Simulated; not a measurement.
Input and output of a relaxation of the atoms for WCl₆ (R-3, lowered to R3 by moving the W atom; 7 atoms in the cell).

Method: LDA (PW92), default PAW files made with PBE (plane waves).

The change in words: one atom moved by 0.15 angstrom; relax: default → atoms; relax.f_tol: default → 0.2 eV/Å. Reference geometry:
```
CELL_PARAMETERS angstrom
      3.13336     1.80905     5.69867
     -3.13336     1.80905     5.69867
      0.00000    -3.61810     5.69867
ATOMIC_POSITIONS crystal
  W  0.00000 0.00000 0.00000
  Cl 0.91809 0.62370 0.22480
  Cl 0.08191 0.37630 0.77520
  Cl 0.22480 0.91809 0.62370
  Cl 0.77520 0.08191 0.37630
  Cl 0.62370 0.22480 0.91809
  Cl 0.37630 0.77520 0.08191
```

Reference input (self-consistent single point, DFT, LDA (PW92), plane waves, default PAW files made with PBE): basis.ecutwfc = 420 eV; kpoints.mp_grid.grid = 5 5 5; hamiltonian.xc = lda; hamiltonian.pseudopotentials = {kind: paw} (the program's default PAW files); scf.occupations.method = fixed. This run's input differs from it in these lines:

```diff
@@ -7,3 +7,3 @@
   atoms:
-    - { symbol: W, position: [0.00000000, 0.00000000, 0.00000000] }
+    - { symbol: W, position: [0.00877400, 0.00877400, 0.00877400] }
     - { symbol: Cl, position: [0.91809000, 0.62370000, 0.22480000] }
@@ -23,2 +23,4 @@
   occupations: { method: fixed }
+relax:
+  f_tol: 0.2
 output:
```

The program printed (abridged):

```
   [... SCF lines of the steps left out ...]
relax step   1: F+E_penalty+E_count = -16399.60271459 eV  Δ(F+E_penalty+E_count) = +0.000e0 eV  max|allowed force component| = 2.794e0 eV/Å  Δτ_max = 0.0000 Å  (6 SCF iters, dr2 threshold 1.00e-4 eV, accepted)
relax step   2: F+E_penalty+E_count = -16399.81263006 eV  Δ(F+E_penalty+E_count) = -2.099e-1 eV  max|allowed force component| = 9.120e-1 eV/Å  Δτ_max = 0.0850 Å  (6 SCF iters, dr2 threshold 1.00e-4 eV, accepted)
relax step   3: F+E_penalty+E_count = -16399.83505891 eV  Δ(F+E_penalty+E_count) = -2.243e-2 eV  max|allowed force component| = 1.469e-1 eV/Å  Δτ_max = 0.0589 Å  (6 SCF iters, dr2 threshold 5.20e-5 eV, accepted)
relax step   4: F+E_penalty+E_count = -16399.83505943 eV  Δ(F+E_penalty+E_count) = -5.124e-7 eV  max|allowed force component| = 1.472e-1 eV/Å  Δτ_max = 0.0000 Å  (4 SCF iters, accepted)
the relaxation is at rest under the 3 symmetry operations that the run kept from its start: a minimum is not shown …
Stability not checked: this state was not tested for a lower state beside it, because too few of the mixer's solves of this state at the end of the SCF gave a …
Free energy (F): -16399.835059 eV
Internal energy: -16399.835059 eV  (E = F + TS)
E sigma→0 (E₀):  -16399.835059 eV
Fermi energy:    1.320094 eV
--- Forces (eV/Å), atoms counted from 1 ---
  atom   1  W      0.00000000    -0.00000000     0.12822692
  atom   2  Cl     0.02845777    -0.05050827     0.10444101
   [... lines left out ...]
    - { symbol: Cl, position: [0.22033700581510518, 0.9189371427668156, 0.629336041806195] }
    - { symbol: Cl, position: [0.7844383547411447, 0.08359094483697543, 0.3715213157352795] }
    - { symbol: Cl, position: [0.6293360418061951, 0.22033700581510518, 0.9189371427668156] }
    - { symbol: Cl, position: [0.3715213157352796, 0.7844383547411447, 0.08359094483697543] }
```

The run converged. 

Summary of the result:
| Property | Result |
|---|---|
| Free energy E − TS (on the zero of these files) | -16399.8351 eV |
| Top of the valence band (on the code's own zero) | 1.32 eV |
| Gap on the k-point mesh | 1.66 eV |
| Pressure | -1.44 GPa |
| Largest force (vector length) | 0.178 eV/Å |
| Relaxation steps | 4 |

The starting cell comes from a database of computed structures (which also holds hypothetical and non-ambient phases and stackings), without a prior relaxation at this level. Its lattice was rescaled by up to half a per cent. For this run, on top of that: one atom moved by 0.15 angstrom. Spin-orbit coupling is off. The relaxation keeps the symmetry of its start, so its end need not be a minimum. The program's pressure includes its estimate of the finite-basis (Pulay) stress.

Cost on one core of a shared machine: roughly 50 s.

Keys are those of the program.
